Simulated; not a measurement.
## A computed series for Sn: element substitutions

The reference is Sn (space group I4_1/amd, No. 141).

```
Sn
1.0
   -2.97350     2.97350     1.60615
    2.97350    -2.97350     1.60615
    2.97350     2.97350    -1.60615
Sn
2
Direct
  0.75000   0.25000   0.50000
  0.00000   0.00000   0.00000
```

Each row replaces one element on all its sites; cell and atoms are relaxed.

All numbers come from PBE (plane waves to 420 eV, PAW, no spin-orbit coupling).

```tsv
variant	lattice parameter a	c/a ratio
base	594.7 pm	0.540
Sn → Ti	498.6 pm	0.563
Sn → Ir	485.4 pm	0.567
Sn → Ru	472.0 pm	0.590
Sn → Zn	521.6 pm	0.488
```

No phonon test of stability was made. As relaxed here, Ti, Ir, Ru and Zn are hypothetical phases, not in the database extracts checked. The final runs are not spin-polarised.

The program is an electronic-structure code.
